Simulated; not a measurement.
Hops of interstitial Na in monoclinic ZrO2 with all lengths changed by -1 %, charge state +1

Defect: interstitial Na in monoclinic ZrO2 with all lengths changed by -1 %, charge state +1. These are PBE, PAW (plane waves to 420 eV) values and carry that method's errors.

Settings: 96 host sites, the strained lattice (strain from the relaxed PBE one, atoms relaxed), the Γ point alone, smearing 0.01 eV, spin-restricted, no image-charge correction. Energies are static. The charge state is imposed; whether it is stable for some Fermi level was not computed. Sites that were not tried may lie lower.

Barriers: single points on a 2×2×2 k-point mesh shifted by half a step at the bands' geometries.

```csv
Route,Start site over the lowest site run (eV),Hop (Å),Forward barrier (eV),Backward barrier (eV),Neighbours at the start,Neighbours at the saddle,Saddle order,"Forward, on the band's own sampling (eV)"
one Na atom jumps by itself,0.00,1.21,0.08,0.08,"2 O at 2.05, O at 2.17, 2 O at 2.23; Zr at 2.47 Å","2 O at 2.07, 2 O at 2.09, O at 2.56, O at 2.59; 2 Zr at 2.53 Å","not checked, on a symmetry element",0.08
one Na atom jumps by itself,0.00,3.44,2.94,2.94,"2 O at 2.05, O at 2.17, 2 O at 2.23; Zr at 2.47 Å","O at 1.92, O at 1.94, O at 2.06, O at 2.10; Zr at 2.37 Å",not checked,2.93
```

Paths come from nudged elastic bands with a climbing image. Of the routes that converged and passed our checks, the lowest saddle point lies 0.076 eV above the lowest of the sites run (one Na atom jumps by itself); other sites, such as split forms, and other routes may lie lower. Each site has only one such short hop (1.21 Å), so by itself it moves Na back and forth between two sites. Long-range migration also needs another hop, and of those run that is the 3.44 Å one with its barrier of 2.94 eV. A band can be held on a symmetry element, so unchecked saddle points there may be too high.

The whole set of runs took very roughly 2.2 core-hours.
